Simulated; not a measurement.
## BeS: strain along the normal

BeS (zinc blende, F-43m, 14.425 Å³/atom at rest) under an equal strain ε in the (001) plane with the normal axis free, as in a coherent film. r2SCAN in a plane-wave DFT program (PAW, default set), 500 eV, 12×12×12 Γ-centred mesh, Fermi-Dirac smearing 0.05 eV; ions are relaxed within the symmetry of each cell.

Here s stands for strain and y for normal strain.

| strain (%) | normal strain (%) |
|---|---|
| -3.00 | ? |
| -1.50 | 1.14 |
| -1.00 | 0.76 |
| -0.50 | 0.38 |
| 0.00 | 0.00 |
| 0.50 | -0.39 |
| 1.00 | -0.78 |
| 1.50 | -1.18 |

Fit y of the 7 rows that show it with a straight line. Means: s 0, y -0.010. About the means, the sum of products is -5.4050 and the sum of squares of s is 7.0000; the slope is their ratio. Least squares gives y = -0.010 - 0.7721·s. Residuals (row less fit): -0.008, -0.002, 0.004, 0.010, 0.006, 0.002, -0.012; standard error 0.009 (degrees of freedom: 5). The slope, -0.77 ± 0.00, is the elastic response of the normal axis, −2C12/C11 for this plane.

Question: What does the fit predict for y at s = -3.00, and how far is the calculated value from it?

Answer: y = -0.010 - 0.7721 × (-3.0) = 2.306%. The calculation gives 2.26%, 0.046% below the prediction (1.3 % of the range of y in the table). The row lies outside the fitted rows, so this is an extrapolation. From the scatter of the fitted rows alone, a prediction at this place has a standard error of 0.013%, so the miss is 3.5 times that.

One order more, fitted to all 13 runs of the series, follows each within 0.01, so the miss is the next term of a smooth law. Rows are the converged runs of the series near zero and its far end; series whose fitted rows scatter by over a few per cent of the range, as at a crossing or softening among them, aren't shown in this form. Most that stay on the fit to the last digits aren't either.
